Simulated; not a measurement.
Start from CuAu (space group P4/mmm, No. 123; a = 2.869 Å, c = 3.645 Å; relaxed with 0.1 eV smearing). Axes: x, y, z lie along a, b, c of the conventional cell.

All numbers come from PBE (PAW; 420 eV plane waves; without spin-orbit coupling).

Before the change:

- Shortest interatomic distance = 2.727 Å

One thing is altered: biaxial strain +2.50 %, plane normal [001], relaxed out of plane (Cartesian); in-plane vectors clamped, the third vector and the atoms free.

Q: What does the calculation give for the in-plane stress after the change?

A: The mean in-plane stress (compression positive) amounts to -0.6 GPa.

Q: How does this affect the shortest interatomic distance?

A: The shortest interatomic distance falls by 0.0166 Å, from 2.727 Å to 2.711 Å.

Q: How does this affect the out-of-plane strain?

A: The out-of-plane strain amounts to -4.60 %.

No phonon test of stability was made. The final runs are not spin-polarised.
